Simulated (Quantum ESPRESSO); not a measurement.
## Input and output of a self-consistent single point for InSe (P6_3/mmc, 8 atoms in the cell) (Quantum ESPRESSO)

Method of the run: PBE, GBRV 1.5 ultrasoft (PBE) pseudopotentials (plane waves; Quantum ESPRESSO).

The input file:

```fortran
&CONTROL
   calculation = 'scf'
   prefix = 'pwscf'
   outdir = './tmp'
   pseudo_dir = './'
   verbosity = 'high'
   tprnfor = .true.
   tstress = .true.
/
&SYSTEM
   ibrav = 0
   nat = 8
   ntyp = 2
   ecutwfc = 40
   ecutrho = 200
   occupations = 'smearing'
   smearing = 'fermi-dirac'
   degauss = 0.000734986
/
&ELECTRONS
   conv_thr = 1.0d-9
/
ATOMIC_SPECIES
In   114.8180  in_pbe_v1.4.uspp.F.UPF
Se    78.9710  se_pbe_v1.uspp.F.UPF
CELL_PARAMETERS {bohr}
   7.5445822548     0.0000000000     0.0000000000
  -3.7722911274     6.5337998936     0.0000000000
   0.0000000000     0.0000000000    32.5331715828
ATOMIC_POSITIONS {crystal}
In    0.3333333333    0.6666666667    0.3303000000
In    0.6666666667    0.3333333333    0.6697000000
In    0.6666666667    0.3333333333    0.8303000000
In    0.3333333333    0.6666666667    0.1697000000
Se    0.3333333333    0.6666666667    0.5973200000
Se    0.6666666667    0.3333333333    0.4026800000
Se    0.6666666667    0.3333333333    0.0973200000
Se    0.3333333333    0.6666666667    0.9026800000
K_POINTS {automatic}
5 5 1  0 0 0
```

Output, abridged:

```
     Message from routine setup:
     using ibrav=0 with symmetry is DISCOURAGED, use correct ibrav instead
     G-vector sticks info
     --------------------
     sticks:   dense  smooth     PW     G-vecs:    dense   smooth      PW
     Sum         769     637    187                76383    54803    8645

     bravais-lattice index     =            0
     lattice parameter (alat)  =       7.5446  a.u.
     unit-cell volume          =    1603.7159 (a.u.)^3
     number of atoms/cell      =            8
     number of atomic types    =            2
     number of electrons       =        76.00
     number of Kohn-Sham states=           46
     kinetic-energy cutoff     =      40.0000  Ry
     charge density cutoff     =     200.0000  Ry
     scf convergence threshold =      1.0E-09
     mixing beta               =       0.7000
     number of iterations used =            8  plain     mixing
     Exchange-correlation= SLA  PW   PBE  PBE
                           (   1   4   3   4   0   0   0)

     crystal axes: (cart. coord. in units of alat)
               a(1) = (   1.000000   0.000000   0.000000 )
               a(2) = (  -0.500000   0.866025   0.000000 )
               a(3) = (   0.000000   0.000000   4.312124 )

     reciprocal axes: (cart. coord. in units 2 pi/alat)
               b(1) = (  1.000000  0.577350 -0.000000 )
               b(2) = (  0.000000  1.154701  0.000000 )
               b(3) = (  0.000000 -0.000000  0.231904 )

     ./in_pbe_v1.4.uspp.F.UPF
     Pseudo is Ultrasoft + core correction, Zval = 13.0
     Using radial grid of  889 points,  6 beta functions with:
     Q(r) pseudized with  6 coefficients,  rinner =    1.400   1.400   1.400
                                                       1.400   1.400

     ./se_pbe_v1.uspp.F.UPF
     Pseudo is Ultrasoft + core correction, Zval =  6.0
     Using radial grid of  877 points,  6 beta functions with:
   [... lines left out ...]
         3        In     tau(   3) = (  0.6666667  0.3333333  0.8303000  )
         4        In     tau(   4) = (  0.3333333  0.6666667  0.1697000  )
         5        Se     tau(   5) = (  0.3333333  0.6666667  0.5973200  )
         6        Se     tau(   6) = (  0.6666667  0.3333333  0.4026800  )
         7        Se     tau(   7) = (  0.6666667  0.3333333  0.0973200  )
         8        Se     tau(   8) = (  0.3333333  0.6666667  0.9026800  )

     number of k points=     5  Fermi-Dirac smearing, width (Ry)=  0.0007
                       cart. coord. in units 2pi/alat
        k(    1) = (   0.0000000   0.0000000   0.0000000), wk =   0.0800000
        k(    2) = (   0.0000000   0.2309401   0.0000000), wk =   0.4800000
        k(    3) = (   0.0000000   0.4618802   0.0000000), wk =   0.4800000
        k(    4) = (   0.2000000   0.3464102   0.0000000), wk =   0.4800000
        k(    5) = (   0.2000000   0.5773503   0.0000000), wk =   0.4800000

     Dense  grid:    76383 G-vectors     FFT dimensions: (  36,  36, 150)

     Smooth grid:    54803 G-vectors     FFT dimensions: (  32,  32, 144)

     Initial potential from superposition of free atoms

     starting charge      69.9997, renormalised to      76.0000
     Self-consistent Calculation

     iteration #  1     ecut=    40.00 Ry     beta= 0.70
     Davidson diagonalization with overlap

---- Real-time Memory Report at c_bands before calling an iterative solver
           288 MiB given to the printing process from OS
            90 MiB allocation reported by mallinfo(arena+hblkhd)
------------------
     ethr =  1.00E-02,  avg # of iterations =  3.2

     total energy              =    -705.01249051 Ry
     estimated scf accuracy    <       7.93940019 Ry

     iteration #  2     ecut=    40.00 Ry     beta= 0.70
     Davidson diagonalization with overlap

---- Real-time Memory Report at c_bands before calling an iterative solver
           345 MiB given to the printing process from OS
           116 MiB allocation reported by mallinfo(arena+hblkhd)
------------------
     ethr =  1.00E-02,  avg # of iterations =  2.0

     total energy              =    -708.00782803 Ry
     estimated scf accuracy    <       3.17349325 Ry

     iteration #  3     ecut=    40.00 Ry     beta= 0.70
   [... lines left out ...]
------------------
     ethr =  4.18E-03,  avg # of iterations =  2.0

     total energy              =    -708.53316776 Ry
     estimated scf accuracy    <       0.34199958 Ry

   [... 5 blocks of this kind left out ...]

     iteration #  9     ecut=    40.00 Ry     beta= 0.70
     Davidson diagonalization with overlap

---- Real-time Memory Report at c_bands before calling an iterative solver
           360 MiB given to the printing process from OS
           131 MiB allocation reported by mallinfo(arena+hblkhd)
------------------
     ethr =  6.88E-11,  avg # of iterations =  2.4

     total energy              =    -708.60317257 Ry
     estimated scf accuracy    <          1.9E-09 Ry

     iteration # 10     ecut=    40.00 Ry     beta= 0.70
     Davidson diagonalization with overlap

---- Real-time Memory Report at c_bands before calling an iterative solver
           362 MiB given to the printing process from OS
           133 MiB allocation reported by mallinfo(arena+hblkhd)
------------------
     ethr =  2.48E-12,  avg # of iterations =  4.8
     End of self-consistent calculation

          k = 0.0000 0.0000 0.0000 (  6887 PWs)   bands (ev):

    -8.7313  -8.7309  -8.5286  -8.5286  -8.5286  -8.5286  -8.4387  -8.4387
    -8.4387  -8.4387  -8.4250  -8.4250  -8.4250  -8.4250  -8.2498  -8.2435
    -8.2352  -8.2352  -8.2352  -8.2352  -7.4456  -7.2930  -7.2700  -7.1119
    -0.1837   0.0707   1.9601   2.6721   4.7326   4.7496   4.7496   4.8317
     4.8317   4.8585   4.8585   4.9434   4.9434   6.0272   6.6374   7.6554
     8.2173   8.2508  10.3815  10.3815  10.4732  10.4732

     occupation numbers
     1.0000   1.0000   1.0000   1.0000   1.0000   1.0000   1.0000   1.0000
     1.0000   1.0000   1.0000   1.0000   1.0000   1.0000   1.0000   1.0000
     1.0000   1.0000   1.0000   1.0000   1.0000   1.0000   1.0000   1.0000
     1.0000   1.0000   1.0000   1.0000   1.0000   1.0000   1.0000   1.0000
     1.0000   1.0000   1.0000   1.0000   1.0000   1.0000   0.0000   0.0000
     0.0000   0.0000   0.0000   0.0000   0.0000   0.0000

          k = 0.0000 0.2309 0.0000 (  6877 PWs)   bands (ev):

    -8.7503  -8.7482  -8.6376  -8.6326  -8.5997  -8.5911  -8.5238  -8.5236
    -8.4358  -8.4358  -8.4110  -8.4108  -8.4037  -8.4036  -8.2868  -8.2852
    -8.2384  -8.2383  -8.1359  -8.1354  -7.0320  -6.8990  -6.8899  -6.7495
     0.0349   0.1600   1.9474   2.0071   3.0847   3.2710   3.3769   4.1055
     4.2930   4.4217   4.4343   4.5725   5.1338   5.7244   8.0563   8.3372
     8.5234   8.8461   9.9833  10.1864  10.3771  10.7258

     occupation numbers
     1.0000   1.0000   1.0000   1.0000   1.0000   1.0000   1.0000   1.0000
     1.0000   1.0000   1.0000   1.0000   1.0000   1.0000   1.0000   1.0000
     1.0000   1.0000   1.0000   1.0000   1.0000   1.0000   1.0000   1.0000
     1.0000   1.0000   1.0000   1.0000   1.0000   1.0000   1.0000   1.0000
     1.0000   1.0000   1.0000   1.0000   1.0000   1.0000   0.0000   0.0000
     0.0000   0.0000   0.0000   0.0000   0.0000   0.0000

   [... 3 blocks of this kind left out ...]

     the Fermi energy is     6.2958 ev

!    total energy              =    -708.60317257 Ry
     estimated scf accuracy    <          4.5E-10 Ry
   [... lines left out ...]

     The total energy is F=E-TS. E is the sum of the following terms:
     one-electron contribution =    -300.40458577 Ry
     hartree contribution      =     198.89312558 Ry
     xc contribution           =    -270.13660330 Ry
     ewald contribution        =    -336.95510908 Ry

     convergence has been achieved in  10 iterations

     Forces acting on atoms (cartesian axes, Ry/au):

     atom    1 type  1   force =    -0.00000000    0.00000000   -0.01020563
     atom    2 type  1   force =     0.00000000   -0.00000000    0.01020563
     atom    3 type  1   force =     0.00000000    0.00000000   -0.01020563
     atom    4 type  1   force =     0.00000000    0.00000000    0.01020563
     atom    5 type  2   force =    -0.00000000    0.00000000   -0.01879107
     atom    6 type  2   force =     0.00000000   -0.00000000    0.01879107
     atom    7 type  2   force =     0.00000000    0.00000000   -0.01879107
     atom    8 type  2   force =    -0.00000000   -0.00000000    0.01879107

     Total force =     0.042767     Total SCF correction =     0.000125

          total   stress  (Ry/bohr**3)                   (kbar)     P=       30.81
   0.00021684  -0.00000000   0.00000000           31.90       -0.00        0.00
  -0.00000000   0.00021684  -0.00000000           -0.00       31.90       -0.00
   0.00000000  -0.00000000   0.00019468            0.00       -0.00       28.64

   JOB DONE.
```

The run converged in 10 iterations.

The starting cell comes from a database of computed structures (which also holds hypothetical and non-ambient phases and stackings), without a prior relaxation at this level. Its lattice was rescaled by a random factor within 2.5 % of one. With a pressure of about 3 GPa the cell is away from its equilibrium volume at this level.

Cost on one core of a shared machine: roughly 2 min.
